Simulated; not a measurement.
Base system: Bi2Se3 in the Bi2Te3 type structure (space group R-3m, No. 166; a = 4.0815 Å, c = 27.6641 Å (hexagonal axes)).

Level of theory: PBEsol-D3(BJ) (PAW; 420 eV plane waves; no SOC), earlier PAW set.

Before the change:

```
Property      Result
--------  ----------
Density   8.17 g/cm³
```

One thing is altered: hydrostatic tension (pressure −2 GPa).

Task: Where do the three highest valence levels at Γ lie under this tension, measured from the VBM?

Result: The valence-band top at Γ (three highest levels, from the VBM) amounts to 0.00, -1.26, -1.26 eV.

Task: What happens to the density?

Result: The density shrinks by 0.40 g/cm³, from 8.17 g/cm³ to 7.77 g/cm³.

Spin-orbit coupling, missing from these scalar runs, is strong in Bi and inverts the band edges at Γ in unstrained Bi2Se3, so the levels hold only without it. The levels and masses belong to the bands next to the band gap. Load acts through the strain it causes; cell and atoms are relaxed under it. No phonon test of stability was made. All final runs are without spin polarisation.
